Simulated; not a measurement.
Polymorphs of LiNbO$_{3}$, PBEsol, rigid bands run with an electronic-structure code; geometry: cell and atoms relaxed with PBEsol.
- R3c, primitive cell of 10: a = b = c = 5.4795 Å, α = β = γ = 55.88°
- R-3c, primitive cell of 10: a = 5.4449 Å, b = 5.4449 Å, c = 5.4449 Å, α = 56.84°, β = 56.84°, γ = 56.84°

| Space group | volume per atom (Å³) | band gap | electron conductivity mass | hole conductivity mass | Seebeck coefficient, n-type 1e19 cm⁻³ |
|---|---|---|---|---|---|
| R3c | 10.5 | 3.50 eV | 1.64 mₑ | [?] | -566 μV/K |
| R-3c | 10.6 | [?] | 0.61 mₑ | 2.7 mₑ | -421 μV/K |

Q: Some entries are withheld; supply them.

A: 
- R3c, hole conductivity mass: 3.6 mₑ
- R-3c, band gap: 2.55 eV

Masses are for dilute carriers at 300 K, harmonic means over directions unless an axis is named. Seebeck coefficients are for the stated density at 300 K, with one relaxation time for all states and whether or not that doping can be reached. Spin-orbit coupling is left out.

LiNbO3 (R-3c) is not the form stable at room temperature and pressure; it is the average structure of the high-temperature paraelectric phase, held here by symmetry. Without thermal motion it is unstable against the polar shift of the ions that leads to R3c.
